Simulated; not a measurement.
## Ge: 1 layer

Take Ge in the diamond structure (space group Fd-3m, No. 227; a = 5.762 Å) as the base. Axes: x, y, z lie along the cube axes.

Now apply this change: a free-standing slab of 1 layer (2 atoms, 2 a layer) is cut normal to [110], with 15 Å of vacuum and the in-plane cell held at bulk.

All numbers come from an electronic-structure code, PBE, PAW, cutoff 420 eV, no spin-orbit coupling. k-mesh 12×8×1 (Γ-centred); smearing 0.05 eV (Fermi–Dirac), for the changed cell.

```json
[
 {"quantity": "layer's space group (with vacuum)", "base": "–", "changed": "Pmma (No. 51)", "shift": "–"},
 {"quantity": "band gap", "base": "zero", "changed": "zero", "shift": "–"}
]
```

Final structure:

```yaml
crystal:
  lattice:
    - [4.07412, 0.00000, 0.00000]
    - [0.00000, 5.76168, 0.00000]
    - [0.00000, 0.00000, 15.00000]
  atoms:
    - { symbol: Ge, position: [0.25000, 0.73347, 0.50000] }
    - { symbol: Ge, position: [0.75000, 0.51653, 0.50000] }
```

Stability against distortions was not tested. Gaps under 0.05 eV, about the width of the smearing, are given as zero. A zero or small gap of Ge can be the functional's error rather than a property of the material.
